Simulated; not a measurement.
Cost and result by functional for the adsorption energy of H2O on the 1x1 (100) surface of rock-salt MgO (cut with top plane Mg + O), one in a 2x2 cell, started at the site 'bridge Mg-O (span 2.1 Å)', in the program (plane waves, PAW). Single points on the PBE structure, on one kind of machine; costs are rough ratios of the slab run's core time (references not counted) to the cheapest single point. r2SCAN's cost holds its higher cutoff (500 against 420 eV). Differences are taken against HSE06 for comparison alone: no measured value is at hand, so the table doesn't rank accuracy.

Host crystal: rock-salt MgO, with a band gap (PBE, scalar-relativistic without spin-orbit coupling).

Model: 35-atom slab, 6.4 Å thick at the start under the adsorbate (thin: gaps and levels are the slab's own), 3x3x1 mesh, Fermi-Dirac 0.01 eV, dipole correction, 16 atoms held, the rest relaxed; no symmetry held; no spin, no spin-orbit, no U, no dispersion correction. At the end it is bonded to Mg. In PBE it is, or lies within 0.03 eV of, the lowest of the starts that converged. These notes are the PBE run's. Adsorption energies are against H2O(g). A negative adsorption energy means that the adsorbate is more stable on the surface than in its reference.

| functional | relative cost | adsorption energy (eV) | less HSE06 (eV) |
|---|---|---|---|
| RPBE | 1 | -0.25 | 0.23 |
| r2SCAN | 2 | -0.60 | -0.12 |
| HSE06 | 40 | -0.48 | 0.00 |
| PBE (the relaxed run's value) | – | -0.46 | 0.02 |

The values span 0.34 eV, while the single points' costs differ by a factor of roughly 40. Differences are of unrounded values.

The program is a code for electronic structure.
